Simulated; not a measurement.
Base system: SnS2 in the CdI2 type structure (space group P-3m1, No. 164; layered, stacked along the Cartesian z axis).

Space group P-3m1 (No. 164); a = b = 3.6695 Å, c = 5.8076 Å, α = β = 90.00°, γ = 120.00°

| atom | site | symmetry | x | y | z |
|---|---|---|---|---|---|
| Sn | 1a | -3m. | 0.0000 | 0.0000 | 0.0000 |
| S | 2d | 3m. | 0.3333 | 0.6667 | 0.2545 |

Computed with plane-wave PAW DFT at the PBE-D3(BJ) level (unnamed code 420 eV), no spin-orbit coupling, earlier PAW set.

Base values:

| Item | Result |
|---|---|
| Shortest interatomic distance | 4.882 bohr |
| Gap character | indirect, K–Γ (87 % along) → k = (0, 0.400, 1/3) in the run's primitive reciprocal basis |

The change: Cl takes the place of S on all its sites, then cell and atoms are relaxed.

Estimate the effect on the shortest interatomic distance.

The shortest interatomic distance goes up by 0.545 bohr (4.882 bohr → 5.427 bohr).

What happens to the gap character?

The gap character goes from indirect, K–Γ (87 % along) → k = (0, 0.400, 1/3) in the run's primitive reciprocal basis to indirect, H → A.

What does the calculation give for the electron mass after the change?

The electron mass is 1.4 mₑ along k, 0.42 mₑ across (at A).

Masses are band curvatures over ±0.01 Å⁻¹ around the edge. Along k means along the line from Γ to the band edge. No phonon test of stability was made. As relaxed here, SnCl2 is a hypothetical phase, not in the database extracts checked.
